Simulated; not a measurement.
This concerns the energy change on adding Co to slab B from Co (hcp). Reaction: cell B + Co (hcp) → cell A. The sign is products less reactants.

Cell A: a stack of composition Co2Ru7 built on Ru (hcp, P6₃/mmc) (0001), with 7 atoms on that crystal's sites, 9 atoms, hexagonal cell of 2.72 Å (6.4 Å²), symmetry P3m1, 16.7 Å thick under 16 Å of vacuum, in-plane vectors held at the crystal's, which may strain the added film; planes from bottom to top: Ru × 7 | Co × 2, its two faces unlike (dipole correction applied); against B it holds Co more, on a cell with one atom a plane; spin state with PBE: parallel moments, net moment 3.4 μB a cell, k-point mesh 20×20×1.
```
CELL_PARAMETERS angstrom
      2.72180     0.00000     0.00000
     -1.36090     2.35714     0.00000
      0.00000     0.00000    32.90885
ATOMIC_POSITIONS crystal
  Ru 0.00000 0.00000 0.24657
  Ru 0.33333 0.66667 0.30929
  Ru 0.00000 0.00000 0.37462
  Ru 0.33333 0.66667 0.44013
  Ru 0.00000 0.00000 0.50553
  Ru 0.33333 0.66667 0.57065
  Ru 0.00000 0.00000 0.63511
  Co 0.33333 0.66667 0.69779
  Co 0.00000 0.00000 0.75306
```

Cell B: a stack of composition CoRu7 built on Ru (hcp, P6₃/mmc) (0001), with 7 atoms on that crystal's sites, 8 atoms, hexagonal cell of 2.72 Å (6.4 Å²), symmetry P3m1, 14.8 Å thick under 16 Å of vacuum, in-plane vectors held at the crystal's, which may strain the added film; planes from bottom to top: Ru × 7 | Co, its two faces unlike (dipole correction applied); spin state with PBE: net moment 1.8 μB a cell, k-point mesh 20×20×1.
```xyz
8
Lattice="2.7218 0.0000 0.0000 -1.3609 2.3571 0.0000 0.0000 0.0000 30.9961" Properties=species:S:1:pos:R:3 pbc="T T T"
Ru     0.0000     0.0000     8.1060
Ru     0.0000     1.5714    10.1694
Ru     0.0000     0.0000    12.3227
Ru     0.0000     1.5714    14.4756
Ru     0.0000     0.0000    16.6264
Ru     0.0000     1.5714    18.7781
Ru     0.0000     0.0000    20.9021
Co     0.0000     1.5714    22.8789
```

Reference: Co (hcp, P6₃/mmc), 2 atoms in the cell; spin state with PBE: parallel moments, net moment 3.2 μB a cell, k-point mesh 30×30×16 on the run's own vectors. Conventional cell: a = b = 2.493 Å, c = 4.037 Å, α = β = 90.00°, γ = 120.00°.

Computed with an electronic-structure code (plane waves, PAW), its PAW set soft_1, cutoff 420 eV, 500 eV for r2SCAN. The structures are at rest with PBE, within the held lattices; other levels are single points on them. Neutral cells; Fermi-Dirac smearing of at most 0.10 eV in the solids, energies taken to zero width. The lattices are those relaxed with PBE or held as stated, so at other levels the solids can be strained, which adds to the spread. A dispersion term (D3(BJ), or D4 for r2SCAN) was computed beside these levels and is taken off wherever the name lacks it. Nuclei at rest; no vibrational terms. The structures are the rest points that the relaxations reached, not proven lowest. Spin states are those reached from the starting moments, not proven ground states. No correction for cell size. The state moves with the level: A has a net moment of 3.9 μB with r2SCAN and 3.4 μB with PBE; B has a net moment of 2.2 μB with r2SCAN and 1.8 μB with PBE; Co (hcp) has a net moment of 3.5 μB with r2SCAN and 3.2 μB with PBE. Cell A has symmetry P3m1 and got no random move, so less symmetric positions, which may lie lower, weren't tried. Cell B has symmetry P3m1 and got no random move, so less symmetric positions, which may lie lower, weren't tried.

### Question
Predict the value from r2SCAN.

### Answer
0.12 eV, for cell B + Co (hcp) → cell A.

### Question
How does the value move with the functional?

### Answer
| Functional | value (eV) | less r2SCAN |
|---|---|---|
| PBE | 0.11 | -0.01 |

The levels span only 0.01 eV, too little to tell them apart.

The program is an electronic-structure code.
